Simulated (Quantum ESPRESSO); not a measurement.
## Input and output of a self-consistent single point for WO3 (Pm-3m, 4 atoms in the cell) (Quantum ESPRESSO)

Method of the run: LDA (PW92), PseudoDojo standard norm-conserving (LDA) pseudopotentials (plane waves; Quantum ESPRESSO).

Input as run:

```fortran
&CONTROL
    calculation = 'scf'
    prefix = 'scf'
    outdir = './work'
    pseudo_dir = './'
    verbosity = 'high'
    tprnfor = .true.
    tstress = .true.
/
&SYSTEM
    ibrav = 0
    nat = 4
    ntyp = 2
    ecutwfc = 85
    occupations = 'fixed'
    nbnd = 20
/
&ELECTRONS
    conv_thr = 1.0e-11
    mixing_beta = 0.4
/
ATOMIC_SPECIES
W    183.8400  W.upf
O     15.9990  O.upf
ATOMIC_POSITIONS {crystal}
W     0.00000000    0.00000000    0.00000000
O     0.00000000    0.00000000    0.50000000
O     0.50000000    0.00000000    0.00000000
O     0.00000000    0.50000000    0.00000000
K_POINTS {automatic}
5 5 5  0 0 0
CELL_PARAMETERS {angstrom}
   3.79478100     0.00000000     0.00000000
   0.00000000     3.79478100     0.00000000
   0.00000000     0.00000000     3.79478100
```

Output, abridged:

```
     Message from routine setup:
     using ibrav=0 with symmetry is DISCOURAGED, use correct ibrav instead
     G-vector sticks info
     --------------------
     sticks:   dense  smooth     PW     G-vecs:    dense   smooth      PW
     Sum        1389    1389    401                39007    39007    5887

     bravais-lattice index     =            0
     lattice parameter (alat)  =       7.1711  a.u.
     unit-cell volume          =     368.7710 (a.u.)^3
     number of atoms/cell      =            4
     number of atomic types    =            2
     number of electrons       =        32.00
     number of Kohn-Sham states=           20
     kinetic-energy cutoff     =      85.0000  Ry
     charge density cutoff     =     340.0000  Ry
     scf convergence threshold =      1.0E-11
     mixing beta               =       0.4000
     number of iterations used =            8  plain     mixing
     Exchange-correlation= SLA  PW   NOGX NOGC
                           (   1   4   0   0   0   0   0)

     crystal axes: (cart. coord. in units of alat)
               a(1) = (   1.000000   0.000000   0.000000 )
               a(2) = (   0.000000   1.000000   0.000000 )
               a(3) = (   0.000000   0.000000   1.000000 )

     reciprocal axes: (cart. coord. in units 2 pi/alat)
               b(1) = (  1.000000  0.000000  0.000000 )
               b(2) = (  0.000000  1.000000  0.000000 )
               b(3) = (  0.000000  0.000000  1.000000 )

     ./W.upf
     Pseudo is Norm-conserving + core correction, Zval = 14.0
     Using radial grid of 1380 points,  8 beta functions with:

     ./O.upf
     Pseudo is Norm-conserving + core correction, Zval =  6.0
     Using radial grid of  926 points,  5 beta functions with:

     atomic species   valence    mass     pseudopotential
     W                14.00   183.84000     W ( 1.00)
     O                 6.00    15.99900     O ( 1.00)

     48 Sym. Ops., with inversion, found

   Cartesian axes

     site n.     atom                  positions (alat units)
         1        W      tau(   1) = (   0.0000000   0.0000000   0.0000000  )
         2        O      tau(   2) = (   0.0000000   0.0000000   0.5000000  )
         3        O      tau(   3) = (   0.5000000   0.0000000   0.0000000  )
         4        O      tau(   4) = (   0.0000000   0.5000000   0.0000000  )

   Crystallographic axes

     site n.     atom                  positions (cryst. coord.)
         1        W      tau(   1) = (  0.0000000  0.0000000  0.0000000  )
         2        O      tau(   2) = (  0.0000000  0.0000000  0.5000000  )
         3        O      tau(   3) = (  0.5000000  0.0000000  0.0000000  )
         4        O      tau(   4) = (  0.0000000  0.5000000  0.0000000  )

     number of k points=    10
                       cart. coord. in units 2pi/alat
        k(    1) = (   0.0000000   0.0000000   0.0000000), wk =   0.0160000
        k(    2) = (   0.0000000   0.0000000   0.2000000), wk =   0.0960000
        k(    3) = (   0.0000000   0.0000000   0.4000000), wk =   0.0960000
   [... 7 lines left out ...]

     Dense  grid:    39007 G-vectors     FFT dimensions: (  45,  45,  45)

     Initial potential from superposition of free atoms

     starting charge      31.9996, renormalised to      32.0000

     Self-consistent Calculation

     iteration #  1     ecut=    85.00 Ry     beta= 0.40
     Davidson diagonalization with overlap

---- Real-time Memory Report at c_bands before calling an iterative solver
            76 MiB given to the printing process from OS
            45 MiB allocation reported by mallinfo(arena+hblkhd)
------------------
     ethr =  1.00E-02,  avg # of iterations =  2.2

     total energy              =    -250.49890563 Ry
     estimated scf accuracy    <       1.81129871 Ry

     iteration #  2     ecut=    85.00 Ry     beta= 0.40
     Davidson diagonalization with overlap

---- Real-time Memory Report at c_bands before calling an iterative solver
            87 MiB given to the printing process from OS
            57 MiB allocation reported by mallinfo(arena+hblkhd)
------------------
     ethr =  5.66E-03,  avg # of iterations =  2.4

     total energy              =    -250.91597670 Ry
     estimated scf accuracy    <       0.60807185 Ry

     iteration #  3     ecut=    85.00 Ry     beta= 0.40
     Davidson diagonalization with overlap

---- Real-time Memory Report at c_bands before calling an iterative solver
            87 MiB given to the printing process from OS
            59 MiB allocation reported by mallinfo(arena+hblkhd)
------------------
     ethr =  1.90E-03,  avg # of iterations =  1.0

     total energy              =    -251.05320650 Ry
     estimated scf accuracy    <       0.02585630 Ry

   [... 12 blocks of this kind left out ...]

     iteration # 16     ecut=    85.00 Ry     beta= 0.40
     Davidson diagonalization with overlap

---- Real-time Memory Report at c_bands before calling an iterative solver
            93 MiB given to the printing process from OS
            67 MiB allocation reported by mallinfo(arena+hblkhd)
------------------
     ethr =  1.64E-13,  avg # of iterations =  2.3

     total energy              =    -251.05514235 Ry
     estimated scf accuracy    <          1.3E-11 Ry

     iteration # 17     ecut=    85.00 Ry     beta= 0.40
     Davidson diagonalization with overlap

---- Real-time Memory Report at c_bands before calling an iterative solver
            93 MiB given to the printing process from OS
            67 MiB allocation reported by mallinfo(arena+hblkhd)
------------------
     ethr =  1.00E-13,  avg # of iterations =  2.3

     End of self-consistent calculation

          k = 0.0000 0.0000 0.0000 (  4945 PWs)   bands (ev):

   -68.9800 -33.1788 -33.1788 -33.1788 -12.3657 -11.5212 -11.5212   2.6540
     2.6540   2.6540   4.6003   4.6003   4.6003   4.7239   4.7239   4.7239
     6.3294   6.3294   6.3294  11.5306

     occupation numbers
     1.0000   1.0000   1.0000   1.0000   1.0000   1.0000   1.0000   1.0000
     1.0000   1.0000   1.0000   1.0000   1.0000   1.0000   1.0000   1.0000
     0.0000   0.0000   0.0000   0.0000

          k = 0.0000 0.0000 0.2000 (  4877 PWs)   bands (ev):

   -68.9798 -33.2051 -33.1775 -33.1775 -12.2037 -11.5129 -11.2061   1.3487
     2.5665   2.5665   3.6586   3.6586   3.8648   4.4891   4.6893   4.6893
     6.3492   7.8692   7.8692  11.5351

     occupation numbers
     1.0000   1.0000   1.0000   1.0000   1.0000   1.0000   1.0000   1.0000
     1.0000   1.0000   1.0000   1.0000   1.0000   1.0000   1.0000   1.0000
     0.0000   0.0000   0.0000   0.0000

   [... 8 blocks of this kind left out ...]

     highest occupied, lowest unoccupied level (ev):     5.6671    6.3294

!    total energy              =    -251.05514235 Ry
     estimated scf accuracy    <          5.7E-13 Ry

     The total energy is the sum of the following terms:
     one-electron contribution =    -122.30869356 Ry
     hartree contribution      =      73.19944320 Ry
     xc contribution           =     -57.37763469 Ry
     ewald contribution        =    -144.56825730 Ry

     convergence has been achieved in  17 iterations

     Forces acting on atoms (cartesian axes, Ry/au):

     atom    1 type  1   force =     0.00000000    0.00000000    0.00000000
   [... zero for the other atoms too ...]

     Total force =     0.000000     Total SCF correction =     0.000000

          total   stress  (Ry/bohr**3)                   (kbar)     P=      -51.73
  -0.00035164   0.00000000   0.00000000          -51.73        0.00        0.00
   0.00000000  -0.00035164   0.00000000            0.00      -51.73        0.00
   0.00000000   0.00000000  -0.00035164            0.00        0.00      -51.73

   JOB DONE.
```

The run converged in 17 iterations.

The starting cell comes from a database of computed structures (which also holds hypothetical and non-ambient phases and stackings), without a prior relaxation at this level. Its lattice was rescaled by up to half a per cent. This cubic cell is the undistorted parent perovskite, held by symmetry; WO3 at room temperature is a distorted, monoclinic form of it with a wider gap. The 5 5 5 mesh has no points on the zone boundary, so the highest occupied level printed is that of the mesh, and the true valence band edge can lie higher. Spin-orbit coupling is off. With a pressure of about -5 GPa the cell is away from its equilibrium volume at this level.

Cost on one core of a shared machine: roughly 30 s.
